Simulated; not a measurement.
## A computed series for Na: thickness series

Take Na in the bcc (W type) structure (space group Im-3m, No. 229; a = 4.1968 Å) as the base. Axes: x, y, z lie along the cube axes.

Free-standing slabs (1 atom(s) a layer) normal to [110] with 15 Å of vacuum; in-plane cell held at bulk.

Level of theory: PBE (PAW, no spin-orbit coupling), earlier PAW set.

Notes on the quantities. excess energy per area of both faces: slab less bulk energy over the cell's area: twice a surface energy; uncertain by up to 0.09 J/m²; layer's space group: with vacuum.

| variant | thickness between the outermost nuclei | excess energy per area of both faces | layer's space group |
|---|---|---|---|
| 1 layer | – | – | Cmmm (No. 65) |
| 2 layers | 2.97 Å | 0.42 J/m² | Cmme (No. 67) |
| 3 layers | 5.85 Å | (withheld) | Cmmm (No. 65) |
| 4 layers | 8.78 Å | 0.42 J/m² | Cmme (No. 67) |
| 5 layers | 11.70 Å | 0.4 J/m² | Cmmm (No. 65) |
| 6 layers | 14.56 Å | 0.4 J/m² | Cmme (No. 67) |
| 7 layers | 17.57 Å | 0.4 J/m² | Cmmm (No. 65) |

Q: What belongs in the blanks?

A: 
- 3 layers, excess energy per area of both faces: 0.43 J/m²

The excess energy carries the mismatch between the slab's and the bulk's meshes. No phonon test of stability was made.
